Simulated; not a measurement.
Start from Ru in the hcp (Mg type) structure (space group P6_3/mmc, No. 194; a = 2.7219 Å, c = 4.2940 Å; relaxed with 0.1 eV smearing). Axes: x lies along a and z along c of the hexagonal cell.

All numbers come from PBE, PAW, 420 eV (no SOC).

Before the change:

The shortest interatomic distance is 2.661 Å.

It is then changed as follows: uniaxial strain ε_xx = +1.00 %, all other strain components held at zero; the atoms relax in the strained cell.

Question: What does the calculation give for the shortest interatomic distance, stress and energy relative to the base after the change?

Answer: The shortest interatomic distance rises by 0.002 Å to 2.663 Å; the stress (xx, yy, zz, yz, xz, xy; compression positive) is (-5.4, -1.8, -1.7, 0.0, 0.0, 0.0) GPa; the energy grows by 2.3 meV/atom.

Stability against distortions was not tested. The final runs are not spin-polarised.
